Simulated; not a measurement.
# A computed series for RuCl3: response to strain

Base system: RuCl3 (space group P6_3/mcm, No. 193; made of chains).

```xyz
8
Lattice="6.2968 0.0000 0.0000 -3.1484 5.4531 0.0000 0.0000 0.0000 5.5992" Properties=species:S:1:pos:R:3 pbc="T T T"
Cl     1.8678     0.0000     4.1994
Cl     0.9339     1.6176     1.3998
Cl    -0.9339     1.6176     4.1994
Cl     4.4289     0.0000     1.3998
Cl     2.2145     3.8356     4.1994
Cl    -2.2145     3.8356     1.3998
Ru     0.0000     0.0000     2.7996
Ru     0.0000     0.0000     0.0000
```

Cartesian axes are those of the cell as printed.

Strains are applied to the cell and any free atomic positions relax; under biaxial strain the out-of-plane vector relaxes too.

Level of theory: DFT with PBEsol, PAW potentials and a 420 eV plane-wave cutoff, no SOC.

Notes on the quantities. energy relative to the base: free energy F; pressure: mean of the normal stresses, compression positive.

| case | energy relative to the base | pressure | volume per atom | space group |
|---|---|---|---|---|
| base | 0 meV/atom | 0.0 GPa | 24.03 Å³ | P6_3/mcm (No. 193) |
| biaxial strain −3.96 %, plane normal [001], relaxed out of plane | … | … | … | P6_3/mcm (No. 193) |
| uniaxial strain ε_xx = +3.12 % | +0.3 meV/atom | -0.1 GPa | 24.78 Å³ | Cmcm (No. 63) |
| uniaxial strain ε_zz = −4.34 % | +16 meV/atom | 1.9 GPa | 22.99 Å³ | P6_3/mcm (No. 193) |
| tensor shear ε_xy = +0.42 % | 0.0 meV/atom | 0.0 GPa | 24.03 Å³ | P2_1/m (No. 11) |

What belongs in the blanks?


- biaxial strain −3.96 %, plane normal [001], relaxed out of plane, energy relative to the base: +3.0 meV/atom
- biaxial strain −3.96 %, plane normal [001], relaxed out of plane, pressure: 0.4 GPa
- biaxial strain −3.96 %, plane normal [001], relaxed out of plane, volume per atom: 22.23 Å³

Without a gap, meshes like the base's 9×9×9 leave anisotropic stresses uncertain by several tenths of a GPa, and small strain energies with them. This is the chain (β) form with its Ru atoms held evenly spaced along the chains by symmetry; the pairing of Ru atoms known for this form was not tried, and no phonon test of stability was made. No Hubbard U is applied, and correlation can decide whether such a compound is a metal. All final runs are without spin polarisation. No dispersion term is included in the PBEsol runs.
